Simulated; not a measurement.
The parent structure is YN in the rock salt structure (space group Fm-3m, No. 225; a = 4.896 Å). Axes: x, y, z lie along the cube axes.

Level of theory: r2SCAN (plane waves to 500 eV, PAW, without spin-orbit coupling).

Strains are applied to the cell and any free atomic positions relax.

One change was made to it. Results:

The valley order (the lowest conduction-band minima on the path, energy above the VBM, named in the base's zone) changes from X along ⟨100⟩ 0.58 eV to X along [100] 0.58 eV; X along [001] 0.59 eV; the energy goes up by 0.4 meV/atom; the valence-band top at Γ (three highest levels, from the VBM) changes from 0.00, 0.00, 0.00 eV to 0.00, 0.00, -0.02 eV.

What was done to the base?
A) uniaxial strain ε_zz = +1.50 %
B) uniaxial strain ε_zz = +3.00 %
C) uniaxial strain ε_zz = +0.50 %

C, uniaxial strain ε_zz = +0.50 %. For comparison, the valley order in the other runs: uniaxial strain ε_zz = +3.00 % gives X along [100] 0.57 eV; X along [001] 0.65 eV; uniaxial strain ε_zz = +1.50 % gives X along [100] 0.57 eV; X along [001] 0.61 eV.

The levels and masses belong to the bands next to the band gap. Whether these cells are dynamically stable was not tested.

The program is a first-principles code.
